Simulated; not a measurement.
Si on the 1x1 (0001) surface of hcp Ti, one in a 2x2 cell, started at the site 'bridge Ti-Ti (span 2.9 Å)'

These are PBE (plane waves to 420 eV, PAW) values and carry that method's errors.

Set-up: 17 atoms, 6.8 Å thick at the start under the adsorbate (thin: gaps and levels are the slab's own); mesh 6x6x1; 0.1 eV smearing; dipole correction on; 8 atoms held, the rest relaxed; held to the start's symmetry, so lower structures may exist; no spin, no spin-orbit, no U, no dispersion correction. At the end it is bonded to 3 Ti. In PBE it is, or lies within 0.03 eV of, the lowest of the starts that converged.

- adsorption energy per Si atom, against bulk silicon (not a free atom): -0.56 eV
- work function of the top face: 4.87 eV
- change of the work function: 0.47 eV
- change of the step from the bottom to the top vacuum level, against the clean slab: 0.49 eV
- energy released by relaxation: 0.97 eV
- height of the binding atom over the mean of the host atoms within 0.3 Å of the top one: 1.850 Å
- nearest host atoms of the binding atom: Ti at 2.52 Å, Ti at 2.52 Å, Ti at 2.52 Å
- largest move of a host atom: 0.27 Å
- note: in the relaxation the adsorbate left its starting site by 0.8 Å

A negative adsorption energy means that the adsorbate is more stable on the surface than in its reference.
